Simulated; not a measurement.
Work function of faces of bcc Na in PBE and in r2SCAN, in the program (plane waves, PAW). Symmetric slabs relaxed with PBE from ideal cuts in 1x1 cells (the lowest computed cut and spin start of each face; real faces may reconstruct in larger cells); r2SCAN values are single points on them, with the bulk at the same level. No spin-orbit coupling, no U.

| face | PBE (eV) | r2SCAN (eV) |
|---|---|---|
| (100) | 2.67 | ? |
| (110) | 2.84 | 2.85 |
| (111) | 2.62 | 2.62 |
| (210) | 2.75 | 2.75 |
| (211) | 2.74 | 2.74 |
| (221) | 2.68 | 2.68 |
| (310) | 2.72 | 2.71 |
| (320) | 2.77 | 2.77 |
| (332) | 2.67 | 2.67 |

Problem. Fit a straight line y = a·x + b by least squares to the 8 complete rows (x: PBE (eV); y: r2SCAN (eV)).

Solution. the means are x̄ = 2.7237 and ȳ = 2.7237; Σ(x − x̄)² = 0.032187 and Σ(x − x̄)(y − ȳ) = 0.033387, so a = 1.037 and b = ȳ − a·x̄ = -0.102. The largest residual is 0.010.

Problem. What does the line predict for the withheld row, (100), and what did the calculation give?

Solution. the line gives 2.67; the calculation gave 2.66, a miss of -0.01, of the size of the fitted rows' scatter and rounding.

The program is an electronic-structure code.
